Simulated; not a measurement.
The reference is Re in the hcp (Mg type) structure (space group P6_3/mmc, No. 194; a = 2.775 Å, c = 4.483 Å). Axes: x lies along a and z along c of the hexagonal cell.

(Cell as relaxed with PBE.)

Levels (PAW, earlier PAW set): PBE (420 eV, without spin-orbit coupling); r2SCAN (500 eV, scalar-relativistic without spin-orbit coupling).

Each level relaxes its own structure.

| base | PBE | r2SCAN |
|---|---|---|
| volume per atom | 14.95 Å³ | 14.70 Å³ |
| lattice parameter a | 2.775 Å | 2.758 Å |
| band gap | zero | zero |

It is then changed as follows: a free-standing slab of 6 layers (6 atoms, 1 a layer) is cut normal to the z axis, with 15 Å of vacuum and the in-plane cell held at bulk.

```csv
quantity,PBE,r2SCAN
excess energy per area of both faces (slab less bulk energy over the cell's area: twice a surface energy) (uncertain by up to 0.1 J/m²),5.3 J/m²,(withheld)
shortest interatomic distance,2.642 Å,(withheld)
band gap,zero,(withheld)
```

Question: Given the PBE results, estimate those of r2SCAN.

Answer: 
- excess energy per area of both faces (slab less bulk energy over the cell's area: twice a surface energy) (uncertain by up to 0.1 J/m²), r2SCAN: 5.5 J/m²
- shortest interatomic distance, r2SCAN: 2.623 Å
- band gap, r2SCAN: zero

PBE's excess energy per area of both faces lies 0.28 J/m² below r2SCAN's; PBE's shortest interatomic distance lies 0.019 Å above r2SCAN's (0.7 %); the two agree on the band gap. Neither level is exact; r2SCAN is the comparison here, not a measurement.

The excess energy carries the mismatch between the slab's and the bulk's meshes. No phonon test of stability was made. All final runs are without spin polarisation.
